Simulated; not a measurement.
Starting structure for OH on the 1x1 (10-10) surface of wurtzite AlN (cut with top plane Al + N), one in a 1x1 cell, started at the site 'hollow Al-Al-N-N'.

Host crystal: wurtzite AlN, with a band gap (PBE, scalar-relativistic without spin-orbit coupling).

```
CELL_PARAMETERS angstrom
      3.13025     0.00000     0.00000
      0.00000     5.01816     0.00000
      0.00000     0.00000    28.50000
ATOMIC_POSITIONS crystal
  Al 0.50000 0.02241 0.35083
  N  0.50000 0.37314 0.34316
  Al 0.00000 0.48987 0.37024
  N  0.00000 0.87145 0.37292
  Al 0.00000 0.99850 0.43815
  N  0.00000 0.37756 0.43675
  Al 0.50000 0.49439 0.46754
  N  0.50000 0.87668 0.46832
  Al 0.50000 0.99439 0.53246
  N  0.50000 0.37668 0.53168
  Al 0.00000 0.49850 0.56185
  N  0.00000 0.87756 0.56325
  Al 0.00000 0.98987 0.62976
  N  0.00000 0.37145 0.62708
  Al 0.50000 0.52241 0.64917
  N  0.50000 0.87314 0.65684
  O  0.06864 0.68066 0.68701
  H  0.24434 0.68066 0.71508
```

Level of theory: PBE (plane waves to 420 eV, PAW).

Slab: 18 atoms, 8.9 Å thick at the start under the adsorbate (thin: gaps and levels are the slab's own); k 6x4x1, smearing 0.01 eV, dipole-corrected; 8 atoms held, the rest relaxed; no symmetry held; spin-polarised, no spin-orbit, no U, no dispersion correction. Held atoms (counted from 1): 1, 2, 3, 4, 5, 6, 7, 8.

Problem. Which atoms move most when this structure relaxes, how far, and what energy is gained?

Solution. the energy falls by 4.11 eV. The run ends with a moment of 1.0 μB a cell. At the end it is bonded to Al. In PBE it is, or lies within 0.03 eV of, the lowest of the starts that converged. Moves over a fifth of the largest (Å, atoms counted from 1):

```tsv
atom	Δx	Δy	Δz
H18	1.51	-1.71	0.56
O17	1.23	-1.62	0.85
```

Path of the relaxation:

```tsv
step	E − E_final (eV)
1	4.112
4	0.988
6	0.499
9	0.306
12	0.194
15	0.071
17	0.017
20	0.000
```
